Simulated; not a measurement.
Spinel FeAl2O4 was calculated with PBEsol-D3(BJ) (PAW).

Numerical settings: plane-wave cutoff 520 eV, 12×12×12 k mesh, Fermi–Dirac smearing 0.05 eV, spin-polarised with parallel moments, scalar-relativistic PAW data made under PBE.

Computed at the level's own relaxed cell.

**Question.** Give the computed equilibrium volume per atom and equilibrium lattice constant a.

**Answer.** 
* **equilibrium volume per atom**: 9.43 Å³/atom
* **equilibrium lattice constant a**: 8.084 Å

Note: the magnetic order was assumed, not searched for or taken from measurement; functionals without U or exact exchange can leave correlated insulators metallic, so the missing gap need not be real.

Computed values are for the static lattice.

It cost very roughly 29 core-minutes of CPU time.
